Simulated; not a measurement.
Surface: beta-cristobalite SiO2(111) with single silanols, 2x2 cell, lowest Si atoms H-capped and held; cell 10.3 x 10.3 Å at 60°; in-plane lattice constant set by hand; about 7 Å thick over the host's atoms, 24 atoms held. Calculation: PBE-D3(BJ) (plane waves to 420 eV, PAW). k mesh 1 x 1 x 1. The slab states were run without spin polarisation. A thicker slab, a larger cell or a denser mesh can move such energies by a tenth of an eV or more. Energies are static: no zero-point or thermal part. Each state was relaxed from one prepared geometry.

End state of this step: H2O attacks the fragment of SiF4 (twice exchanged) and HF forms. Atoms near the product:

| atom | x (Å) | y (Å) | z (Å) |
|---|---|---|---|
| Si(4) | 13.058 | 4.198 | 7.619 |
| Si(12) | 7.820 | 4.173 | 7.554 |
| Si(13) | 10.435 | 5.668 | 6.632 |
| O(28) | 11.652 | 4.625 | 6.918 |
| O(35) | 10.888 | 7.169 | 7.058 |
| O(41) | 9.104 | 5.170 | 7.434 |
| O(50) | 8.040 | 3.249 | 8.915 |
| O(52) | 12.841 | 3.918 | 9.232 |
| H(53) | 12.631 | 4.718 | 9.750 |
| O(54) | 10.266 | 8.534 | 9.280 |
| H(55) | 10.375 | 7.657 | 9.690 |
| Si(a0) | 9.111 | 2.255 | 9.680 |
| F(a2) | 8.373 | 1.796 | 11.004 |
| F(a4) | 10.816 | 5.720 | 10.206 |
| O(c0) | 10.378 | 3.228 | 10.091 |
| H(c1) | 10.477 | 4.800 | 10.196 |
| H(c2) | 11.293 | 3.054 | 9.764 |

### Question
What energy does it take to move HF into the gas, one a cell, with the surface relaxed behind it, and what are its closest contacts before it leaves?

### Answer
0.66 eV. Its closest contacts to the rest of the cell: H(c1)...O(c0) 1.58 Å, H(c1)...H(c2) 1.97 Å, F(a4)...H(55) 2.05 Å.

The cristobalite slab is an idealised model of a hydroxylated silica surface, not a relaxed bulk phase.
